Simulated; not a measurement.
Consider CaF$_{2}$ in the fluorite structure (space group Fm-3m, No. 225; a = 5.4206 Å).

The other end (x = 1) is KF₂ in the fluorite structure (space group Fm-3m, No. 225; ferromagnetic; a hypothetical phase, not in the database extracts checked): 19.30 Å³/atom, gap zero; this end may not be an ambient phase.

All numbers come from an electronic-structure code, PBEsol, PAW, cutoff 420 eV, scalar-relativistic without spin-orbit coupling.

For the base:

Volume per atom: 13.27 Å³
Largest site moment: 0.00 μB
Magnetic state: not spin-polarised

It is then changed as follows: K replaces 25.0 % of the Ca, ordered in a cell of 12 atoms (starting symmetry Pmmm) and fully relaxed.

Starting cell:

```
CELL_PARAMETERS angstrom
      0.00000    -2.80916    -2.80916
     -5.61833     0.00000     0.00000
      0.00000     5.61833    -5.61833
ATOMIC_POSITIONS crystal
  Ca 0.00000 0.00000 0.00000
  Ca 0.50000 0.50000 0.75000
  Ca 0.00000 0.00000 0.50000
  K  0.50000 0.50000 0.25000
  F  0.50000 0.75000 0.00000
  F  0.00000 0.25000 0.75000
  F  0.50000 0.75000 0.50000
  F  0.00000 0.25000 0.25000
  F  0.50000 0.25000 0.00000
  F  0.00000 0.75000 0.75000
  F  0.50000 0.25000 0.50000
  F  0.00000 0.75000 0.25000
```

Task: How does this affect the mean first-shell distances, volume per atom, largest site moment and magnetic state?

Result: The mean first-shell distances amounts to Ca–F 2.359 Å (end compound 2.347 Å), K–F 2.621 Å (end compound 2.659 Å); the volume per atom goes up by 1.16 Å³ to 14.43 Å³; the largest site moment goes from zero to 0.42 μB; the magnetic state becomes ferromagnetic (base: not spin-polarised).

The magnetic state is the one reached from the starting moments; the real material's order can differ, and small cells can't hold many antiferromagnetic ones. These are small ordered cells, not random alloys; other orderings at the same x differ. No phonon test of stability was made. K⁺ in place of Ca²⁺ leaves a hole on the fluorines here, as no fluorine vacancy compensates it. The moment comes from this hole. It sits mainly on one pair of fluorines per cell, which have moved together, much as real holes in CaF₂ localise on fluorine pairs. The Pmmm symmetry allows this and was kept.
